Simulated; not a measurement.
Time series of an NVE run of InSb (zinc blende), cell In32Sb32, started from the crystal, prepared at a target of 7 GPa and then run in a fixed cell at the Γ point only, above the pressure where another phase becomes the stable one in the real material [in the run: the atoms kept their fourfold coordination, but whether the crystal's order survived is unclear; density 6.25 g/cm³, volume -8 % from the start crystal's]. These are PBE (plane waves, PAW) values and carry that method's errors. Free energies are counted from the first row's. On the run's last frame a denser k-mesh moved the forces by 0.089 eV/Å rms, the static pressure by -0.33 GPa and the free energy by -71 meV/atom, which is about how far such values are converged.

```json
[
 {"t (fs)": "0.0", "F − F0 (eV)": "0.000", "E_kin (eV)": "2.236", "P (GPa)": "6.23"},
 {"t (fs)": "60.0", "F − F0 (eV)": "-0.195", "E_kin (eV)": "2.430", "P (GPa)": "5.87"},
 {"t (fs)": "120.0", "F − F0 (eV)": "-0.315", "E_kin (eV)": "2.549", "P (GPa)": "5.58"},
 {"t (fs)": "180.0", "F − F0 (eV)": "0.008", "E_kin (eV)": "2.228", "P (GPa)": "5.38"},
 {"t (fs)": "240.0", "F − F0 (eV)": "-0.005", "E_kin (eV)": "2.241", "P (GPa)": "5.21"},
 {"t (fs)": "300.0", "F − F0 (eV)": "-0.509", "E_kin (eV)": "2.744", "P (GPa)": "4.94"},
 {"t (fs)": "360.0", "F − F0 (eV)": "-0.106", "E_kin (eV)": "2.343", "P (GPa)": "4.70"},
 {"t (fs)": "420.0", "F − F0 (eV)": "-0.527", "E_kin (eV)": "2.762", "P (GPa)": "4.56"},
 {"t (fs)": "480.0", "F − F0 (eV)": "-0.203", "E_kin (eV)": "2.439", "P (GPa)": "4.67"},
 {"t (fs)": "540.0", "F − F0 (eV)": "-0.831", "E_kin (eV)": "3.066", "P (GPa)": "4.61"},
 {"t (fs)": "600.0", "F − F0 (eV)": "-0.763", "E_kin (eV)": "2.998", "P (GPa)": "4.61"},
 {"t (fs)": "660.0", "F − F0 (eV)": "-0.400", "E_kin (eV)": "2.635", "P (GPa)": "4.70"},
 {"t (fs)": "720.0", "F − F0 (eV)": "-0.686", "E_kin (eV)": "2.921", "P (GPa)": "4.78"},
 {"t (fs)": "780.0", "F − F0 (eV)": "-0.205", "E_kin (eV)": "2.441", "P (GPa)": "4.93"},
 {"t (fs)": "840.0", "F − F0 (eV)": "-0.469", "E_kin (eV)": "2.704", "P (GPa)": "5.03"},
 {"t (fs)": "900.0", "F − F0 (eV)": "-0.402", "E_kin (eV)": "2.639", "P (GPa)": "5.26"},
 {"t (fs)": "960.0", "F − F0 (eV)": "-0.988", "E_kin (eV)": "3.222", "P (GPa)": "5.32"},
 {"t (fs)": "1020.0", "F − F0 (eV)": "-0.544", "E_kin (eV)": "2.779", "P (GPa)": "5.34"},
 {"t (fs)": "1080.0", "F − F0 (eV)": "-0.328", "E_kin (eV)": "2.564", "P (GPa)": "5.42"},
 {"t (fs)": "1140.0", "F − F0 (eV)": "-0.392", "E_kin (eV)": "2.626", "P (GPa)": "5.39"},
 {"t (fs)": "1200.0", "F − F0 (eV)": "-0.147", "E_kin (eV)": "2.382", "P (GPa)": "5.30"},
 {"t (fs)": "1260.0", "F − F0 (eV)": "-0.336", "E_kin (eV)": "2.571", "P (GPa)": "5.32"},
 {"t (fs)": "1320.0", "F − F0 (eV)": "-0.664", "E_kin (eV)": "2.899", "P (GPa)": "5.31"},
 {"t (fs)": "1380.0", "F − F0 (eV)": "-0.711", "E_kin (eV)": "2.946", "P (GPa)": "5.17"},
 {"t (fs)": "1440.0", "F − F0 (eV)": "-0.211", "E_kin (eV)": "2.446", "P (GPa)": "5.01"},
 {"t (fs)": "1500.0", "F − F0 (eV)": "-0.501", "E_kin (eV)": "2.735", "P (GPa)": "4.82"},
 {"t (fs)": "1560.0", "F − F0 (eV)": "-0.032", "E_kin (eV)": "2.268", "P (GPa)": "4.74"},
 {"t (fs)": "1620.0", "F − F0 (eV)": "-0.643", "E_kin (eV)": "2.878", "P (GPa)": "4.48"},
 {"t (fs)": "1680.0", "F − F0 (eV)": "-0.743", "E_kin (eV)": "2.979", "P (GPa)": "4.51"},
 {"t (fs)": "1740.0", "F − F0 (eV)": "-0.429", "E_kin (eV)": "2.665", "P (GPa)": "4.50"},
 {"t (fs)": "1800.0", "F − F0 (eV)": "-0.785", "E_kin (eV)": "3.019", "P (GPa)": "4.38"},
 {"t (fs)": "1860.0", "F − F0 (eV)": "-0.076", "E_kin (eV)": "2.312", "P (GPa)": "4.57"},
 {"t (fs)": "1920.0", "F − F0 (eV)": "-0.300", "E_kin (eV)": "2.534", "P (GPa)": "4.63"},
 {"t (fs)": "1980.0", "F − F0 (eV)": "-0.235", "E_kin (eV)": "2.471", "P (GPa)": "4.81"},
 {"t (fs)": "2040.0", "F − F0 (eV)": "-0.642", "E_kin (eV)": "2.877", "P (GPa)": "5.05"},
 {"t (fs)": "2100.0", "F − F0 (eV)": "-0.511", "E_kin (eV)": "2.747", "P (GPa)": "5.22"},
 {"t (fs)": "2160.0", "F − F0 (eV)": "-0.467", "E_kin (eV)": "2.703", "P (GPa)": "5.28"},
 {"t (fs)": "2220.0", "F − F0 (eV)": "-0.533", "E_kin (eV)": "2.768", "P (GPa)": "5.25"},
 {"t (fs)": "2280.0", "F − F0 (eV)": "-0.084", "E_kin (eV)": "2.320", "P (GPa)": "5.26"},
 {"t (fs)": "2340.0", "F − F0 (eV)": "-0.442", "E_kin (eV)": "2.677", "P (GPa)": "5.27"},
 {"t (fs)": "2400.0", "F − F0 (eV)": "-0.645", "E_kin (eV)": "2.880", "P (GPa)": "5.18"},
 {"t (fs)": "2460.0", "F − F0 (eV)": "-0.392", "E_kin (eV)": "2.628", "P (GPa)": "5.14"},
 {"t (fs)": "2520.0", "F − F0 (eV)": "-0.517", "E_kin (eV)": "2.752", "P (GPa)": "4.97"},
 {"t (fs)": "2580.0", "F − F0 (eV)": "-0.532", "E_kin (eV)": "2.767", "P (GPa)": "4.68"},
 {"t (fs)": "2640.0", "F − F0 (eV)": "-0.342", "E_kin (eV)": "2.578", "P (GPa)": "4.65"},
 {"t (fs)": "2700.0", "F − F0 (eV)": "-0.221", "E_kin (eV)": "2.456", "P (GPa)": "4.65"},
 {"t (fs)": "2760.0", "F − F0 (eV)": "-0.290", "E_kin (eV)": "2.525", "P (GPa)": "4.60"},
 {"t (fs)": "2820.0", "F − F0 (eV)": "-0.266", "E_kin (eV)": "2.502", "P (GPa)": "4.66"},
 {"t (fs)": "2880.0", "F − F0 (eV)": "-0.599", "E_kin (eV)": "2.834", "P (GPa)": "4.73"},
 {"t (fs)": "2940.0", "F − F0 (eV)": "-0.478", "E_kin (eV)": "2.714", "P (GPa)": "4.83"},
 {"t (fs)": "3000.0", "F − F0 (eV)": "-0.419", "E_kin (eV)": "2.654", "P (GPa)": "4.83"},
 {"t (fs)": "3060.0", "F − F0 (eV)": "-0.433", "E_kin (eV)": "2.668", "P (GPa)": "4.80"},
 {"t (fs)": "3120.0", "F − F0 (eV)": "-0.216", "E_kin (eV)": "2.452", "P (GPa)": "4.86"},
 {"t (fs)": "3180.0", "F − F0 (eV)": "-0.598", "E_kin (eV)": "2.832", "P (GPa)": "4.83"},
 {"t (fs)": "3240.0", "F − F0 (eV)": "-0.083", "E_kin (eV)": "2.319", "P (GPa)": "4.95"},
 {"t (fs)": "3300.0", "F − F0 (eV)": "-0.671", "E_kin (eV)": "2.905", "P (GPa)": "5.09"},
 {"t (fs)": "3360.0", "F − F0 (eV)": "-0.241", "E_kin (eV)": "2.477", "P (GPa)": "5.19"},
 {"t (fs)": "3420.0", "F − F0 (eV)": "-0.729", "E_kin (eV)": "2.963", "P (GPa)": "5.04"},
 {"t (fs)": "3480.0", "F − F0 (eV)": "-0.484", "E_kin (eV)": "2.719", "P (GPa)": "5.18"},
 {"t (fs)": "3540.0", "F − F0 (eV)": "-0.562", "E_kin (eV)": "2.797", "P (GPa)": "5.15"},
 {"t (fs)": "3600.0", "F − F0 (eV)": "-0.583", "E_kin (eV)": "2.818", "P (GPa)": "4.97"},
 {"t (fs)": "3660.0", "F − F0 (eV)": "-0.256", "E_kin (eV)": "2.492", "P (GPa)": "4.91"},
 {"t (fs)": "3720.0", "F − F0 (eV)": "-0.520", "E_kin (eV)": "2.754", "P (GPa)": "4.78"},
 {"t (fs)": "3780.0", "F − F0 (eV)": "0.124", "E_kin (eV)": "2.113", "P (GPa)": "4.83"},
 {"t (fs)": "3840.0", "F − F0 (eV)": "-0.422", "E_kin (eV)": "2.657", "P (GPa)": "4.68"},
 {"t (fs)": "3900.0", "F − F0 (eV)": "-0.485", "E_kin (eV)": "2.719", "P (GPa)": "4.66"},
 {"t (fs)": "3960.0", "F − F0 (eV)": "-0.086", "E_kin (eV)": "2.323", "P (GPa)": "4.89"},
 {"t (fs)": "4020.0", "F − F0 (eV)": "-0.780", "E_kin (eV)": "3.014", "P (GPa)": "5.00"},
 {"t (fs)": "4080.0", "F − F0 (eV)": "-0.345", "E_kin (eV)": "2.580", "P (GPa)": "5.20"},
 {"t (fs)": "4140.0", "F − F0 (eV)": "-0.718", "E_kin (eV)": "2.952", "P (GPa)": "5.36"},
 {"t (fs)": "4200.0", "F − F0 (eV)": "-0.495", "E_kin (eV)": "2.729", "P (GPa)": "5.53"},
 {"t (fs)": "4260.0", "F − F0 (eV)": "-0.763", "E_kin (eV)": "2.998", "P (GPa)": "5.61"},
 {"t (fs)": "4320.0", "F − F0 (eV)": "-0.588", "E_kin (eV)": "2.823", "P (GPa)": "5.68"},
 {"t (fs)": "4380.0", "F − F0 (eV)": "-0.237", "E_kin (eV)": "2.473", "P (GPa)": "5.57"},
 {"t (fs)": "4440.0", "F − F0 (eV)": "-0.337", "E_kin (eV)": "2.572", "P (GPa)": "5.39"},
 {"t (fs)": "4500.0", "F − F0 (eV)": "-0.215", "E_kin (eV)": "2.449", "P (GPa)": "5.37"},
 {"t (fs)": "4560.0", "F − F0 (eV)": "-0.237", "E_kin (eV)": "2.472", "P (GPa)": "5.34"}
]
```

Estimate the mean temperature and pressure of the run and judge its energy conservation.

With 3N − 3 = 189 degrees of freedom, T = 2⟨E_kin⟩/((3N − 3)k_B) = 326 ± 3 K over all steps; mean pressure 5.02 ± 0.05 GPa; F + E_kin drifts by 0.00 meV/atom per ps, negligible against the kinetic energy of 42 meV/atom.
